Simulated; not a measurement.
The reference is Ca(OH)$_{2}$ (space group P-3m1, No. 164; a = 3.561 Å, c = 4.768 Å; layered).

Structures relaxed with PBEsol, no spin-orbit coupling.

Base:

Simulated powder pattern, Cu Kα1, λ = 1.54056 Å (kinematic, ideal powder, no thermal factors, no anomalous dispersion; the 14 strongest lines at most, above 2 %, up to 2θ = 90°):

```csv
2θ (°),I/Imax (%),hkl
18.60,53,(001)
28.93,16,(100)
34.61,100,(011)
48.21,42,(012)
51.27,30,(110)
55.00,15,(111)
59.94,2.3,(200)
63.34,13,(201)
66.08,12,(103)
73.01,9.9,(202)
81.03,3.2,(113)
85.73,9.6,(121)
88.22,4.9,(023)
```

After one change:

Simulated powder pattern, Cu Kα1, λ = 1.54056 Å (kinematic, ideal powder, no thermal factors, no anomalous dispersion; the 14 strongest lines at most, above 2 %, up to 2θ = 90°):

| 2θ (°) | I/Imax (%) |
|---|---|
| 18.81 | 51 |
| 29.04 | 16 |
| 34.82 | 100 |
| 48.64 | 41 |
| 51.47 | 30 |
| 55.28 | 15 |
| 60.18 | 2.3 |
| 63.65 | 13 |
| 66.81 | 11 |
| 73.52 | 9.8 |
| 81.82 | 3.3 |
| 86.17 | 9.6 |
| 89.04 | 4.7 |

### Question
Name the change that was made.
(A) pressure 5 GPa
(B) pressure 0.7 GPa
(C) pressure 7.5 GPa
(D) pressure 10 GPa

### Answer
B, pressure 0.7 GPa. Its volume per atom is 10.28 Å³ against 10.47 Å³, and its space group is P-3m1 (No. 164).

Load acts through the strain it causes; cell and atoms are relaxed under it. Stability against distortions was not tested. No other phases were tried under pressure. No dispersion term is included in the PBEsol runs.
